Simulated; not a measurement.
The parent structure is PtSe₂ in the CdI2 type structure (space group P-3m1, No. 164; a = 3.7385 Å, c = 4.6350 Å; layered; relaxed with 0.1 eV smearing). Axes: x lies along a and z along c of the hexagonal cell.

Calculations: plane-wave PAW DFT at the PBEsol-D3(BJ) level (unnamed code 420 eV), no SOC.

For the base:

| Item | Value |
|---|---|
| Pressure | 0.0 GPa |
| Shortest interatomic distance | 2.500 Å |

Perturbation: the cell is compressed by 3.00 % along z with no lateral relaxation, atoms relaxed at fixed cell.

Q: What happens to the pressure, shortest interatomic distance, largest internal atomic displacement and energy relative to the base?

A: The pressure (mean of the normal stresses, compression positive) goes from zero to 2.4 GPa; the shortest interatomic distance drops by 0.0083 Å to 2.491 Å; the largest internal atomic displacement amounts to 0.021 Å; the energy increases by 5.4 meV/atom.

The cells carry an imposed strain or load. Whether these cells are dynamically stable was not tested. The final runs are not spin-polarised.
